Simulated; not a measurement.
Smallest direct gap on the k points sampled of C (model structure, P4₁2₁2, No. 92, 12 atoms in the cell) at several levels of theory

No measured value is used here.

| level (code) | value (eV) | cell (Å³/atom) |
|---|---|---|
| LDA | … | 5.45 |
| PBEsol | 5.47 | 5.54 |
| r²SCAN | 5.91 | 5.61 |
| r²SCAN+rVV10 | 5.91 | 5.60 |

**Question.** Fill in the missing entries.

**Answer.** 
- LDA, value (eV): 5.58

At these levels the smallest gap is indirect and lower: LDA 4.97, PBEsol 4.91, r²SCAN 5.37, r²SCAN+rVV10 5.36 eV. Computed values are for a static lattice.  Each level is taken at its own relaxed cell. Cutoffs differ between the levels. The program's density-functional and Hartree–Fock values are scalar-relativistic unless marked +SOC, with PAW data made under PBE.

A model structure was made by putting elements into a prototype or built by hand; it is no filed structure, need not be a known phase, and can be a saddle point held by its symmetry.
